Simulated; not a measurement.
Start of a relaxation of Cd(Te,S) alloy cell Cd8S3Te5 (zinc blende start), prepared with a machine-learned potential:

```
CELL_PARAMETERS angstrom
      0.00000     6.37804     6.37804
      6.37895    -0.00090     6.37895
      6.37804     6.37804     0.00000
ATOMIC_POSITIONS crystal
  Cd 0.00089 0.99732 0.00089
  Cd 0.00693 0.97004 0.51152
  Cd 0.98049 0.52208 0.98049
  Cd 0.98049 0.52208 0.51693
  Cd 0.51152 0.97004 0.00693
  Cd 0.51152 0.97004 0.51152
  Cd 0.51693 0.52208 0.98049
  Cd 0.49148 0.52556 0.49148
  Te 0.12529 0.13459 0.12529
  Te 0.12529 0.13459 0.61484
  Te 0.12964 0.61107 0.12964
  S  0.13376 0.61599 0.62512
  Te 0.61484 0.13459 0.12529
  Te 0.62068 0.13796 0.62068
  S  0.62512 0.61599 0.13376
  S  0.62512 0.61599 0.62512
```

The numbers are results of PBE (plane waves to 420 eV, PAW), not measurements. Spin–orbit coupling is left out. Its k-point mesh 4×4×4, Fermi–Dirac width 0.01 eV.

Held fixed: nothing of the cell; free forces relaxed under 0.03 eV/Å.

Task: What does it relax into, and how much energy is released?

Result: The energy falls by 0.125 eV, and the end has space group R3m, which the start had and the run cannot lower.

```
CELL_PARAMETERS angstrom
      0.00000     6.35751     6.35751
      6.36653    -0.00902     6.36653
      6.35751     6.35751     0.00000
ATOMIC_POSITIONS crystal
  Cd 0.00013 0.99961 0.00013
  Cd 0.00724 0.97419 0.50929
  Cd 0.98410 0.51759 0.98410
  Cd 0.98410 0.51759 0.51422
  Cd 0.50929 0.97419 0.00724
  Cd 0.50929 0.97419 0.50929
  Cd 0.51422 0.51759 0.98410
  Cd 0.49351 0.51948 0.49351
  Te 0.12524 0.12915 0.12524
  Te 0.12524 0.12915 0.62036
  Te 0.12643 0.62072 0.12643
  S  0.12618 0.62295 0.62543
  Te 0.62036 0.12915 0.12524
  Te 0.62382 0.12854 0.62382
  S  0.62543 0.62295 0.12618
  S  0.62543 0.62295 0.62543
```
